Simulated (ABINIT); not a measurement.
ABINIT run on PtTe2 (P-3m1, 3 atoms in the cell): self-consistent single point.

Method: LDA (PW92), PAW (JTH v2.0 LDA PAW) (plane waves; ABINIT).

```yaml
crystal:
  lattice:
    - [2.01500, -3.49008, 0.00000]
    - [2.01500, 3.49008, 0.00000]
    - [0.00000, 0.00000, 5.22000]
  atoms:
    - { symbol: Te, position: [0.33333, 0.66667, 0.25400] }
    - { symbol: Te, position: [0.66667, 0.33333, 0.74600] }
    - { symbol: Pt, position: [0.00000, 0.00000, 0.00000] }
```

Reference input (self-consistent single point, DFT, PBE, plane waves, PAW (JTH v2.0 PBE PAW)): pseudos = [Te.GGA_PBE-JTH.xml, Pt.GGA_PBE-JTH.xml]; ecut = 21 Ha; pawecutdg = 42 Ha; pawxcdev = 0; occopt = 7; tsmear = 0.2 eV; ngkpt = 10 10 7; nshiftk = 1; shiftk = 0 0 0; potentials = JTH v2.0 PBE PAW; nband = 16; kptopt = 1. This run's input differs from it in these lines:

```diff
@@ -1,4 +1,4 @@
-# PtTe2, JTH v2.0 PBE PAW
+# PtTe2, JTH v2.0 LDA PAW
 pp_dirpath "./"
-pseudos "Te.GGA_PBE-JTH.xml, Pt.GGA_PBE-JTH.xml"
+pseudos "Te.LDA_PW-JTH.xml, Pt.LDA_PW-JTH.xml"
 acell 3*1.0 Angstrom
```

Its files differ too (potentials: JTH v2.0 PBE PAW → JTH v2.0 LDA PAW).

The program printed (abridged):

```
--- !BeginCycle
solver: {iscf: 17, nstep: 80, nline: 4, wfoptalg: 10, }
tolerances: {tolvrs: 1.00E-12, }
...

     iter   Etot(hartree)      deltaE(h)  residm     nres2
 ETOT  1  -43.992222931670    -4.399E+01 5.538E-02 1.357E+01
 ETOT  2  -44.166009577638    -1.738E-01 1.504E-02 1.551E+01
 ETOT  3  -44.078527190964     8.748E-02 4.570E-03 9.604E-01
 ETOT  4  -44.089183879547    -1.066E-02 4.072E-03 1.790E-01
 ETOT  5  -44.089518604790    -3.347E-04 5.031E-03 3.519E-02
   [... 10 lines left out ...]
 ETOT 16  -44.089456673239     4.476E-13 3.070E-05 1.208E-10
 ETOT 17  -44.089456673239    -4.050E-13 6.618E-05 3.446E-11
 ETOT 18  -44.089456673240    -4.405E-13 2.934E-05 1.365E-12
 ETOT 19  -44.089456673239     9.948E-13 6.081E-05 8.070E-13
 At SCF step   19       nres2   =  8.07E-13 < tolvrs=  1.00E-12 =>converged.

 Cartesian components of stress tensor (hartree/bohr^3)
  sigma(1 1)= -1.52263494E-05  sigma(3 2)=  0.00000000E+00
  sigma(2 2)= -1.52263490E-05  sigma(3 1)=  0.00000000E+00
  sigma(3 3)= -4.67814012E-07  sigma(2 1)=  0.00000000E+00

 ----iterations are completed or convergence reached----

 reduced coordinates (array xred) for    3 atoms
       0.333333333333      0.666666666667      0.254000000000
       0.666666666667      0.333333333333      0.746000000000
       0.000000000000      0.000000000000      0.000000000000
 cartesian forces (eV/Angstrom) at end:
    1     -0.00000000000000    -0.00000000000000     0.38383114739811
    2      0.00000000000000     0.00000000000000    -0.38383114739811
   [... lines left out ...]
 Fermi (or HOMO) energy (hartree) =  -0.14233   Average Vxc (hartree)=  -0.38773
 Fermi (or HOMO) energy (eV) =  -3.87308   Average Vxc (eV)= -10.55071
   [... lines left out ...]
'-kT*entropy'       : -9.45805479303088E-04
total_energy        : -4.40894557063120E+01
total_energy_eV     : -1.19973510340292E+03
...

-Cartesian components of stress tensor (GPa)         [Pressure=  3.0324E-01 GPa]
- sigma(1 1)= -4.47974591E-01  sigma(3 2)=  0.00000000E+00
- sigma(2 2)= -4.47974577E-01  sigma(3 1)=  0.00000000E+00
- sigma(3 3)= -1.37635611E-02  sigma(2 1)=  0.00000000E+00

 Calculation completed.
```

The run converged in 19 iterations. Against the reference run the pressure goes from 6.90 to 0.30 GPa and the largest force goes from 0.772 to 0.384 eV/Å.

The starting cell has typed, rounded lattice constants, without a prior relaxation at this level. Spin polarisation is off.

Cost on one core of a shared machine: roughly 2 min.
